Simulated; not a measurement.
Consider a 32-atom cell of (Cu,Ag)GaO2 started in the delafossite structure, site fractions Cu 0.875, Ag 0.125, short-range order -0.14 in the first shell of the mixed sites (0 is random, a negative value favours unlike neighbours), space group P-1 at the end. Its start:

```xyz
32
Lattice="-1.5050 4.3456 -5.8495 4.5163 -0.8691 -5.8498 -6.0215 -5.2148 0.0003" Properties=species:S:1:pos:R:3 pbc="T T T"
Ga     0.0042     0.0014    -8.7164
Ga    -0.0035    -1.7322    -2.8526
Ga    -1.5116     0.8674    -2.9217
Ga     1.5122     2.6091    -8.7774
Ga    -4.5124    -4.3517    -2.9967
Ga    -1.5087    -2.6089    -8.8322
Ga    -3.0091    -0.0011    -8.7160
Ga    -3.0118    -1.7372    -2.9828
Cu    -2.9816    -3.4927    -5.8777
Cu    -4.5199    -0.8420    -5.8702
Ag     0.0002    -3.4765    -5.8495
Cu    -1.5010    -0.8963    -5.8286
Cu    -3.0393     1.7543    -5.8211
Cu     1.5178    -0.8830    -5.8495
Cu     0.0003     1.7383    -5.8495
Cu    -0.0122     0.0138    -0.0001
O      0.0054     0.0086    -1.8850
O     -2.9994    -3.4758    -7.7560
O     -4.5252    -0.8625    -7.7512
O     -4.5164    -2.6144    -2.0747
O     -1.5037    -0.9141    -7.7040
O     -1.5475    -2.5877    -1.8483
O      1.5064    -0.8754    -7.7346
O      0.0336     1.7604    -7.7069
O     -2.9684    -3.4962    -4.0010
O     -4.5172    -0.8242    -3.9948
O     -1.5045     0.8761    -9.6241
O     -1.4957    -0.8758    -3.9476
O      1.4948     0.8684    -9.7926
O      1.5002    -0.8777    -3.9646
O     -0.0330     1.7161    -3.9922
O     -3.0110    -1.7320    -9.8139
```

Method: PBE (plane waves to 420 eV, PAW). Scalar-relativistic, without spin–orbit coupling; PBE gaps are too small against experiment. Its k-point mesh 4×4×3, Fermi–Dirac width 0.01 eV.

**Question.** Predict the alloy's volume, bond lengths and gap.

**Answer.** 
```
Quantity                                                                              Result
----------------------------------------------  --------------------------------------------
volume per atom                                                                     11.51 Å³
Ga–O bonds                                      2.019 Å on average, from 1.974 to 2.053 (48)
Cu–O bonds                                      1.876 Å on average, from 1.856 to 1.886 (14)
Ag–O bonds                                       2.059 Å on average, from 2.059 to 2.059 (2)
PBE gap over the mesh and listed points off it                                       0.70 eV
```
